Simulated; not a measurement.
Rock-salt PrS, treated with PBE (plane waves, PAW).

Numerical settings: plane-wave cutoff 520 eV, spin-polarised with parallel moments, scalar-relativistic PAW data made under PBE.

Computed at the level's own relaxed cell.

Problem. Estimate the lattice constant a that the calculation returns.

Solution. 
- lattice constant a = 5.775 Å

Note: the magnetic order was assumed, not searched for or taken from measurement; the 4f shell is treated without U or exact exchange, so its levels and filling can be wrong.

Spin–orbit coupling is not included.

The computed numbers hold no vibrational or temperature effects.
